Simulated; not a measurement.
The starting structures come from a database of crystals and need not be the phases stable at ambient conditions.

 Where the default PAW files enter, the runs use the earlier of the program's two default sets.

Evanescent states of TlF (P4/nmm, not sure to be the ambient phase, 4 atoms a cell, 22.1 Å³ an atom) along the normal of (111)

These are r2SCAN (plane waves, PAW) values and carry that method's errors.

No gap correction and no spin-orbit coupling.

Energies count from the valence-band top; κ is the least over a 6×6 mesh across the current.

| E (eV) | κ (1/Å) | where |
|---|---|---|
| 0.08 | 0.127 | off Γ |
| 0.24 | 0.194 | off Γ |
| 0.40 | 0.233 | off Γ |
| 0.56 | 0.259 | off Γ |
| 0.72 | 0.276 | off Γ |
| 0.88 | [?] | off Γ |
| 1.04 | [?] | off Γ |
| 1.20 | [?] | off Γ |
| 1.36 | [?] | off Γ |
| 1.52 | [?] | off Γ |
| 1.68 | [?] | off Γ |
| 1.84 | [?] | off Γ |
| 2.00 | [?] | off Γ |
| 2.16 | [?] | off Γ |
| 2.32 | [?] | off Γ |
| 2.48 | [?] | off Γ |
| 2.64 | 0.235 | off Γ |
| 2.80 | 0.213 | off Γ |
| 2.96 | 0.186 | off Γ |
| 3.12 | 0.150 | off Γ |
| 3.28 | 0.095 | off Γ |

Q: Complete the blanks.

A: 
- 0.88, κ (1/Å): 0.289
- 1.04, κ (1/Å): 0.297
- 1.20, κ (1/Å): 0.302
- 1.36, κ (1/Å): 0.305
- 1.52, κ (1/Å): 0.304
- 1.68, κ (1/Å): 0.302
- 1.84, κ (1/Å): 0.297
- 2.00, κ (1/Å): 0.289
- 2.16, κ (1/Å): 0.280
- 2.32, κ (1/Å): 0.268
- 2.48, κ (1/Å): 0.253
